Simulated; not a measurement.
Consider the following.

```xyz
2
Lattice="3.4761 0.0000 0.0101 -1.7380 3.0104 -0.0050 0.0159 0.0000 5.4715" Properties=species:S:1:pos:R:3 pbc="T T T"
Tl     1.7499     1.0035     4.1087
Tl     0.0040     2.0069     1.3679
```

No spin polarisation.

Method: PBEsol, spin-orbit coupling left out. k-mesh 19×19×11 (Γ-centred); smearing 0.1 eV (Fermi–Dirac).

Q: What stress (xx, yy, zz, yz, xz, xy; compression positive) does the calculation give?

A: (0.00, 0.00, 0.00, 0.00, -0.05, 0.00) GPa.

Q: Estimate the band gap.

A: Zero.

The cells carry an imposed strain or load. Stability against distortions was not tested. The cell was made from Tl in the hcp (Mg type) structure (space group P6_3/mmc, No. 194) by this change: tensor shear ε_xz = +0.29 %.
